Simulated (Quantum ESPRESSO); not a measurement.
Output of a Quantum ESPRESSO run (abridged):

```
     G-vector sticks info
     --------------------
     sticks:   dense  smooth     PW     G-vecs:    dense   smooth      PW
     Sum        1627     817    253                43143    15185    2637

     bravais-lattice index     =            2
     lattice parameter (alat)  =      12.1222  a.u.
     unit-cell volume          =     445.3366 (a.u.)^3
     number of atoms/cell      =            4
     number of atomic types    =            2
     number of electrons       =        59.00
     number of Kohn-Sham states=           36
     kinetic-energy cutoff     =      40.0000  Ry
     charge density cutoff     =     320.0000  Ry
     scf convergence threshold =      1.0E-10
     mixing beta               =       0.5000
     number of iterations used =            8  plain     mixing
     Exchange-correlation=  SLA  PZ   NOGX NOGC
                           (   1   1   0   0   0   0   0)

     crystal axes: (cart. coord. in units of alat)
               a(1) = (  -0.500000   0.000000   0.500000 )
               a(2) = (   0.000000   0.500000   0.500000 )
               a(3) = (  -0.500000   0.500000   0.000000 )

     reciprocal axes: (cart. coord. in units 2 pi/alat)
               b(1) = ( -1.000000 -1.000000  1.000000 )
               b(2) = (  1.000000  1.000000  1.000000 )
               b(3) = ( -1.000000  1.000000 -1.000000 )

     ./tc_lda_v1.uspp.F.UPF
     Pseudo is Ultrasoft + core correction, Zval = 15.0
     Using radial grid of  965 points,  6 beta functions with:
     Q(r) pseudized with  8 coefficients,  rinner =    1.300   1.300   1.300
                                                       1.300   1.300

     ./sn_lda_v1.4.uspp.F.UPF
     Pseudo is Ultrasoft + core correction, Zval = 14.0
     Using radial grid of  891 points,  6 beta functions with:
     Q(r) pseudized with  8 coefficients,  rinner =    1.350   1.350   1.350
                                                       1.350   1.350

     atomic species   valence    mass     pseudopotential
     Tc               15.00    97.90720     Tc( 1.00)
     Sn               14.00   118.71000     Sn( 1.00)

     48 Sym. Ops., with inversion, found

   Cartesian axes

     site n.     atom                  positions (alat units)
         1        Tc     tau(   1) = (  -0.2500000   0.2500000   0.2500000  )
         2        Tc     tau(   2) = (  -0.7500000   0.7500000   0.7500000  )
         3        Tc     tau(   3) = (  -0.5000000   0.5000000   0.5000000  )
         4        Sn     tau(   4) = (   0.0000000   0.0000000   0.0000000  )

     number of k points=    35  Gaussian smearing, width (Ry)=  0.0037
                       cart. coord. in units 2pi/alat
        k(    1) = (   0.0000000   0.0000000   0.0000000), wk =   0.0027435
        k(    2) = (  -0.1111111   0.1111111  -0.1111111), wk =   0.0219479
        k(    3) = (  -0.2222222   0.2222222  -0.2222222), wk =   0.0219479
   [... 32 lines left out ...]

     Dense  grid:    43143 G-vectors     FFT dimensions: (  50,  50,  50)

     Smooth grid:    15185 G-vectors     FFT dimensions: (  36,  36,  36)

     Initial potential from superposition of free atoms

     starting charge      54.9999, renormalised to      59.0000

     negative rho (up, down):  3.785E-01 0.000E+00

     Self-consistent Calculation

     iteration #  1     ecut=    40.00 Ry     beta= 0.50
     Davidson diagonalization with overlap
     ethr =  1.00E-02,  avg # of iterations =  2.0

     negative rho (up, down):  3.731E-01 0.000E+00

     total energy              =    -681.14302770 Ry
     estimated scf accuracy    <       4.20251738 Ry

     iteration #  2     ecut=    40.00 Ry     beta= 0.50
     Davidson diagonalization with overlap
     ethr =  7.12E-03,  avg # of iterations =  2.2

     negative rho (up, down):  3.726E-01 0.000E+00

     total energy              =    -681.42220239 Ry
     estimated scf accuracy    <       1.16671439 Ry

     iteration #  3     ecut=    40.00 Ry     beta= 0.50
     Davidson diagonalization with overlap
     ethr =  1.98E-03,  avg # of iterations =  3.3

     negative rho (up, down):  3.719E-01 0.000E+00

     total energy              =    -681.44187670 Ry
     estimated scf accuracy    <       8.24352458 Ry

   [... 9 blocks of this kind left out ...]

     iteration # 13     ecut=    40.00 Ry     beta= 0.50
     Davidson diagonalization with overlap
     ethr =  1.52E-12,  avg # of iterations =  4.6

     negative rho (up, down):  3.694E-01 0.000E+00

     total energy              =    -681.99715091 Ry
     estimated scf accuracy    <          3.5E-10 Ry

     iteration # 14     ecut=    40.00 Ry     beta= 0.50
     Davidson diagonalization with overlap
     ethr =  5.90E-13,  avg # of iterations =  2.0

     negative rho (up, down):  3.694E-01 0.000E+00

     End of self-consistent calculation

          k = 0.0000 0.0000 0.0000 (  1917 PWs)   bands (ev):

   -47.9216 -47.2673 -47.2492 -20.0414 -20.0414 -20.0414 -19.4523 -19.4523
   -19.4523 -19.2716 -19.2716 -19.2716  -1.9413  -1.9413  -1.9413  -1.9052
    -1.9052   9.0014  15.0370  15.0370  15.0370  15.0560  15.0560  16.7387
    16.7387  16.7387  19.8517  19.8517  19.8668  19.8668  19.8668  20.5205
    20.5205  20.9452  23.9417  23.9417

          k =-0.1111 0.1111-0.1111 (  1901 PWs)   bands (ev):

   -47.9206 -47.2674 -47.2501 -20.0452 -20.0452 -20.0431 -19.4459 -19.4459
   -19.4373 -19.2855 -19.2740 -19.2740  -1.9433  -1.9417  -1.9417  -1.9040
    -1.9040   9.1429  14.7763  14.7763  14.8529  15.4627  15.4627  16.7121
    16.7121  16.7322  19.3928  19.6100  19.6100  19.8218  19.8218  20.5445
    20.5445  21.2882  24.0637  24.0642

   [... 33 blocks of this kind left out ...]

     the Fermi energy is    19.1586 ev

!    total energy              =    -681.99715091 Ry
     estimated scf accuracy    <          4.4E-11 Ry
     smearing contrib. (-TS)   =      -0.00056925 Ry
     internal energy E=F+TS    =    -681.99658167 Ry

     The total energy is F=E-TS. E is the sum of the following terms:
     one-electron contribution =    -123.68683669 Ry
     hartree contribution      =     102.77968278 Ry
     xc contribution           =    -138.34344980 Ry
     ewald contribution        =    -522.74597796 Ry

     convergence has been achieved in  14 iterations

     negative rho (up, down):  3.694E-01 0.000E+00

     Forces acting on atoms (cartesian axes, Ry/au):

     atom    1 type  1   force =    -0.00000000   -0.00000000    0.00000000
   [... zero for the other atoms too ...]

     Total force =     0.000000     Total SCF correction =     0.000000

     negative rho (up, down):  3.694E-01 0.000E+00
          total   stress  (Ry/bohr**3)                   (kbar)     P=     -203.64
  -0.00138428  -0.00000000  -0.00000000         -203.64       -0.00       -0.00
  -0.00000000  -0.00138428  -0.00000000           -0.00     -203.64       -0.00
  -0.00000000   0.00000000  -0.00138428           -0.00        0.00     -203.64

   JOB DONE.
```

Task: What input produced this log?

Result: Other spellings and defaults could give the same log, and not every line can be read from it. The input that was run (DFT, LDA (PZ), plane waves, GBRV 1.5 ultrasoft (LDA) pseudopotentials):

```fortran
&CONTROL
 calculation = 'scf'
 prefix = 'pwscf'
 outdir = './tmp/'
 pseudo_dir = './'
 tprnfor = .true.
 tstress = .true.
/
&SYSTEM
 ibrav = 2
 celldm(1) = 12.12223782
 nat = 4
 ntyp = 2
 ecutwfc = 40
 ecutrho = 320
 occupations = 'smearing'
 smearing = 'gaussian'
 degauss = 0.0036749
/
&ELECTRONS
 conv_thr = 1e-10
 mixing_beta = 0.5
/
ATOMIC_SPECIES
Tc    97.9072  tc_lda_v1.uspp.F.UPF
Sn   118.7100  sn_lda_v1.4.uspp.F.UPF
ATOMIC_POSITIONS {alat}
Tc   -0.25000000    0.25000000    0.25000000
Tc   -0.75000000    0.75000000    0.75000000
Tc   -0.50000000    0.50000000    0.50000000
Sn    0.00000000    0.00000000    0.00000000
K_POINTS {automatic}
9 9 9  0 0 0
```

The starting cell comes from a database of computed structures (which also holds hypothetical and non-ambient phases and stackings), without a prior relaxation at this level. Its lattice was rescaled by a random factor within 2.5 % of one. Spin polarisation is off. With a pressure of about -20 GPa the cell is away from its equilibrium volume at this level.
